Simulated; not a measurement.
Consider a 16-atom cell of (Mg,Zn,Cd)O started in the rock salt structure, site fractions Mg 0.375, Zn 0.500, Cd 0.125, short-range order -0.12 among the nearest mixed sites (0 is random, a negative value favours unlike neighbours), space group C2/m at the end, an ordered arrangement that its symmetry holds. Its start:

```
CELL_PARAMETERS angstrom
     -0.00039     4.35997     4.35997
      4.35982    -0.00051     4.36009
      4.35982     4.36009    -0.00051
ATOMIC_POSITIONS crystal
  Mg 0.00000 0.00000 0.00000
  Zn 0.00000 0.00000 0.50000
  Zn 0.00000 0.50000 0.00000
  Zn 0.00000 0.50000 0.50000
  Zn 0.50000 0.00000 0.00000
  Mg 0.50000 0.00000 0.50000
  Mg 0.50000 0.50000 0.00000
  Cd 0.50000 0.50000 0.50000
  O  0.25538 0.25001 0.25001
  O  0.24158 0.23623 0.75843
  O  0.24158 0.75843 0.23623
  O  0.24403 0.76089 0.76089
  O  0.75597 0.23911 0.23911
  O  0.75842 0.24157 0.76377
  O  0.75842 0.76377 0.24157
  O  0.74462 0.74999 0.74999
```

The mixing enthalpy is taken against the end members in the rock salt type (which need not be the stable form of ZnO), relaxed in the same cell and mesh.

Values marked by level come from PBE (plane waves to 420 eV, PAW); HSE06 (plane waves to 420 eV, PAW). Geometries and values that name no level are of the first. Spin–orbit coupling is left out; PBE gaps are too small against experiment. Its k-point mesh 4×4×4, Fermi–Dirac width 0.01 eV. HSE06 ran on meshes of its own (3×3×3); its edges and gaps are taken over the mesh and over extra points off it, mostly where PBE has its edges.

Q: Predict the alloy's volume, bond lengths, mixing enthalpy and gap.

A: 
* **volume per atom**: 10.41 Å³
* **O–Zn bonds (within 1.22 times the sum of covalent radii)**: 2.196 Å on average, from 2.183 to 2.207 (24)
* **Mg–O bonds (within 1.22 times the sum of covalent radii)**: 2.138 Å on average, from 2.086 to 2.164 (18)
* **Cd–O bonds (within 1.22 times the sum of covalent radii)**: 2.280 Å on average, from 2.279 to 2.281 (6)
* **mixing enthalpy per site of the mixed sublattice**: 63 meV
* **departure of the mean lattice parameter from Vegard's line**: +0.2 %
* **PBE gap over the mesh and listed points off it**: 1.30 eV
* **HSE06 gap (3×3×3 mesh)**: 2.97 eV
